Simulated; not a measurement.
The parent structure is W in the bcc (W type) structure (space group Im-3m, No. 229; a = 3.1838 Å; relaxed with 0.1 eV smearing). Axes: x, y, z lie along the cube axes.

Method: PBE (PAW; 420 eV plane waves; without spin-orbit coupling).

Base values:

The pressure comes out as 0.0 GPa.

It is then changed as follows: the cell is stretched by 1.00 % along z with no lateral relaxation, atoms relaxed at fixed cell.

Problem. What does the calculation give for the energy relative to the base and pressure after the change?

Solution. The energy goes up by 2.5 meV/atom; the pressure (mean of the normal stresses, compression positive) goes from zero to -2.9 GPa.

The cells carry an imposed strain or load. Whether these cells are dynamically stable was not tested. The final runs are not spin-polarised.
